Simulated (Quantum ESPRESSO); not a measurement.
## How a calculation on LiNbO3 (R3c, 10 atoms in the cell) responds to its settings

```xyz
10
Lattice="2.6765 -1.5453 4.7123 0.0000 3.0905 4.7123 -2.6765 -1.5453 4.7123" Properties=species:S:1:pos:R:3 pbc="T T T"
Li     0.0000     0.0000     4.0643
Li     0.0000     0.0000    11.1327
Nb     0.0000     0.0000     0.1810
Nb     0.0000     0.0000     7.2493
O      1.0272    -1.2782     5.8903
O      0.5934     1.5287     5.8903
O     -1.6206    -0.2505     5.8903
O      1.6493     0.2670     8.2464
O     -1.0559     1.2948     8.2464
O     -0.5934    -1.5618     8.2464
```

Base run A: PBEsol, PseudoDojo standard norm-conserving (PBESOL) pseudopotentials (Quantum ESPRESSO), self-consistent single point.

Its settings: ecutwfc = 85 Ry; occupations = smearing; smearing = methfessel-paxton; degauss = 0.0036749 Ry; potentials = {Li: Li.upf, Nb: Nb.upf, O: O.upf}; K_POINTS = automatic 4 4 4 0 0 0; conv_thr = 1e-10 Ry; mixing_beta = 0.7.

The starting cell was generated: these elements placed on a structure prototype, without a prior relaxation; it need not be a known phase or ordering of this composition. Its lattice was rescaled by a random factor within 2.5 % of one. In the base run, with a pressure of about -14 GPa the cell is away from its equilibrium volume at this level.

Runs:
- B: input_dft: default → rpbe; potentials: PseudoDojo standard norm-conserving (PBE) [RPBE]
- C: input_dft: default → revpbe; potentials: PseudoDojo standard norm-conserving (PBE) [revPBE]
- D: input_dft: default → blyp; potentials: PseudoDojo standard norm-conserving (PBE) [BLYP]
- E: input_dft: default → wc; potentials: PseudoDojo standard norm-conserving (PBE) [Wu-Cohen GGA]
- F: input_dft: default → pw91; potentials: PseudoDojo standard norm-conserving (PBE) [PW91]
- G: input_dft: default → vdw-df2; potentials: PseudoDojo standard norm-conserving (PBE) [vdW-DF2]
- H: input_dft: default → vdw-df-cx; potentials: PseudoDojo standard norm-conserving (PBE) [vdW-DF-cx]
- I: input_dft: default → rvv10; potentials: PseudoDojo standard norm-conserving (PBE) [rVV10]

```tsv
run	pressure (GPa)	largest force (eV/Å)	gap on the mesh (eV)
A	-14.37	0.795	2.765
B	-6.81	0.852	2.835
C	-7.47	0.842	2.826
D	-5.13	0.662	2.808
E	-13.68	0.764	2.757
F	-10.01	0.777	2.793
G	-2.73	0.565	2.811
H	-12.91	0.799	2.777
I	-7.95	0.593	2.792
```

Run D against A: The pressure goes from -14.37 to -5.13 GPa, the largest force goes from 0.795 to 0.662 eV/Å and the gap on the mesh goes from 2.765 to 2.808 eV.

Run F against A: The pressure goes from -14.37 to -10.01 GPa, the largest force goes from 0.795 to 0.777 eV/Å and the gap on the mesh goes from 2.765 to 2.793 eV.
